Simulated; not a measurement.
Start from CsPbCl$_{3}$ in the cubic perovskite structure (space group Pm-3m, No. 221; a = 5.736 Å). Axes: x, y, z lie along the cube axes.

Level of theory: PBE, no SOC.

Strains are applied to the cell and any free atomic positions relax; under biaxial strain the out-of-plane vector relaxes too.

One change was made to it. Results:

| quantity | base | after |
|---|---|---|
| energy relative to the base (free energy F) | 0 meV/atom | +0.6 meV/atom |
| band gap | 2.21 eV | 2.16 eV |

### Question
What was done to the base?
A) biaxial strain −1.00 %, plane normal [111], relaxed out of plane
B) biaxial strain −2.50 %, plane normal [111], relaxed out of plane
C) biaxial strain −2.00 %, plane normal [111], relaxed out of plane

### Answer
A, biaxial strain −1.00 %, plane normal [111], relaxed out of plane. For comparison, the band gap in the other runs: biaxial strain −2.50 %, plane normal [111], relaxed out of plane gives 2.08 eV; biaxial strain −2.00 %, plane normal [111], relaxed out of plane gives 2.10 eV.

With Pb present, leaving out spin-orbit coupling can change the band edges. Stability against distortions was not tested. Many cubic perovskites are stable only at high temperature; tilts and polar distortions were not tested. This is not the structure that CsPbCl3 has at room temperature and ambient pressure.
